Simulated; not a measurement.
The starting structures come from a database of crystals and need not be the phases stable at ambient conditions.

# Evanescent states of HfS2 (P-3m1, CdI2 type, not sure to be the ambient phase, 3 atoms a cell, 21.7 Å³ an atom) along the normal of (111)

Computed with PBEsol (plane waves, PAW).

The gap is the functional's own, uncorrected, and κ follows it; spin-orbit coupling is left out. Mid-gap values are interpolated between the computed energies.

Energies count from the valence-band top; κ is the least over a 6×6 mesh across the current.

```json
[
 {"E (eV)": "0.03", "κ (1/Å)": "0.089", "where": "Γ"},
 {"E (eV)": "0.09", "κ (1/Å)": "0.102", "where": "Γ"},
 {"E (eV)": "0.15", "κ (1/Å)": "0.112", "where": "Γ"},
 {"E (eV)": "0.21", "κ (1/Å)": "[?]", "where": "Γ"},
 {"E (eV)": "0.27", "κ (1/Å)": "[?]", "where": "Γ"},
 {"E (eV)": "0.33", "κ (1/Å)": "[?]", "where": "Γ"},
 {"E (eV)": "0.39", "κ (1/Å)": "[?]", "where": "Γ"},
 {"E (eV)": "0.45", "κ (1/Å)": "[?]", "where": "Γ"},
 {"E (eV)": "0.51", "κ (1/Å)": "[?]", "where": "Γ"},
 {"E (eV)": "0.57", "κ (1/Å)": "[?]", "where": "Γ"},
 {"E (eV)": "0.63", "κ (1/Å)": "0.090", "where": "Γ"},
 {"E (eV)": "0.69", "κ (1/Å)": "0.068", "where": "Γ"},
 {"E (eV)": "0.75", "κ (1/Å)": "0.027", "where": "Γ"}
]
```

Task: What belongs in the gaps?

Result: 
- 0.21, κ (1/Å): 0.120
- 0.27, κ (1/Å): 0.128
- 0.33, κ (1/Å): 0.134
- 0.39, κ (1/Å): 0.139
- 0.45, κ (1/Å): 0.130
- 0.51, κ (1/Å): 0.119
- 0.57, κ (1/Å): 0.107
